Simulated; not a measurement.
**Re, thickness series**

Take Re in the hcp (Mg type) structure (space group P6_3/mmc, No. 194; a = 2.775 Å, c = 4.483 Å) as the base. Axes: x lies along a and z along c of the hexagonal cell.

Free-standing slabs (1 atom(s) a layer) normal to the z axis with 15 Å of vacuum; in-plane cell held at bulk.

All numbers come from PBE, PAW, 420 eV (scalar-relativistic without spin-orbit coupling).

Notes on the quantities. excess energy per area of both faces: slab less bulk energy over the cell's area: twice a surface energy; uncertain by up to 0.2 J/m²; layer's space group: with vacuum.

```json
[
 {"case": "1 layer", "excess energy per area of both faces": "–", "layer's space group": "P6/mmm (No. 191)", "thickness between the outermost nuclei": "–"},
 {"case": "2 layers", "excess energy per area of both faces": "?", "layer's space group": "P-3m1 (No. 164)", "thickness between the outermost nuclei": "2.04 Å"},
 {"case": "3 layers", "excess energy per area of both faces": "?", "layer's space group": "P-6m2 (No. 187)", "thickness between the outermost nuclei": "4.34 Å"},
 {"case": "4 layers", "excess energy per area of both faces": "?", "layer's space group": "P-3m1 (No. 164)", "thickness between the outermost nuclei": "6.54 Å"},
 {"case": "5 layers", "excess energy per area of both faces": "5.4 J/m²", "layer's space group": "P-6m2 (No. 187)", "thickness between the outermost nuclei": "8.81 Å"},
 {"case": "6 layers", "excess energy per area of both faces": "?", "layer's space group": "P-3m1 (No. 164)", "thickness between the outermost nuclei": "11.03 Å"},
 {"case": "7 layers", "excess energy per area of both faces": "5.4 J/m²", "layer's space group": "P-6m2 (No. 187)", "thickness between the outermost nuclei": "13.29 Å"}
]
```

Some entries are withheld; estimate them.


- 2 layers, excess energy per area of both faces: 5.20 J/m²
- 3 layers, excess energy per area of both faces: 5.8 J/m²
- 4 layers, excess energy per area of both faces: 5.2 J/m²
- 6 layers, excess energy per area of both faces: 5.3 J/m²

Slab and bulk use different k-meshes, which limits the precision of the excess energy. Stability against distortions was not tested. All final runs are without spin polarisation.
